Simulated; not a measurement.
Take HfO2 in the fluorite structure (space group Fm-3m, No. 225; a = 5.098 Å) as the base. Axes: x, y, z lie along the cube axes.

All numbers come from DFT with PBE, PAW potentials and a 420 eV plane-wave cutoff, without spin-orbit coupling.

Strains are applied to the cell and any free atomic positions relax; under stress the whole cell relaxes.

One change was made to it. Results:

The electron mass is still 1.2 mₑ along k, 0.74 mₑ across (at X); the energy stays essentially unchanged; the band gap drops by 0.023 eV, from 3.75 eV to 3.72 eV.

Question: What was done to the base?
A. uniaxial strain ε_zz = +3.12 %
B. isotropic strain +4.12 %
C. uniaxial stress, 2 GPa tension along x

Answer: C, uniaxial stress, 2 GPa tension along x. For comparison, the band gap in the other runs: isotropic strain +4.12 % gives 3.44 eV; uniaxial strain ε_zz = +3.12 % gives 3.46 eV.

With Hf present, leaving out spin-orbit coupling can change the band edges. Effective masses come from finite differences of ±0.01 Å⁻¹. Along k means along the line from Γ to the band edge. Beyond what the load breaks, stability against distortions was not tested. This is not the structure that HfO2 has at room temperature and ambient pressure.
